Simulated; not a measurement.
# B: response to strain and stress

Base system: B (space group Cmce, No. 64), a hypothetical metallic form at zero pressure, not boron's stable phase, which is built of icosahedra.

```xyz
4
Lattice="1.4690 -2.6622 0.0000 1.4690 2.6622 0.0000 0.0000 0.0000 3.2639" Properties=species:S:1:pos:R:3 pbc="T T T"
B      1.4690     0.8303     1.9262
B      1.4690    -0.8303     1.3377
B      1.4690    -1.8319     2.9696
B      1.4690     1.8319     0.2943
```

Cartesian axes are those of the cell as printed.

Atoms relax in every strained cell; under biaxial strain the out-of-plane vector relaxes, under stress the whole cell.

Method: PBE, PAW, cutoff 420 eV, without spin-orbit coupling.

Candidates:
(a) isotropic strain +3.60 %
(b) isotropic strain −2.16 %
(c) biaxial strain +1.82 %, plane normal [001]

Base values:

```
Quantity    Value
--------  -------
Pressure  0.0 GPa
```

Problem. Order them by pressure, highest first.

Solution. (b) isotropic strain −2.16 % (19.3 GPa), (c) biaxial strain +1.82 %, plane normal [001] (-8.3 GPa), (a) isotropic strain +3.60 % (-23.1 GPa)

For a metal this mesh is rough: anisotropic stresses are uncertain by several tenths of a GPa, and small strain energies follow. Relaxations keep the symmetry of their start, so a distortion to a lower symmetry or another phase is not found.
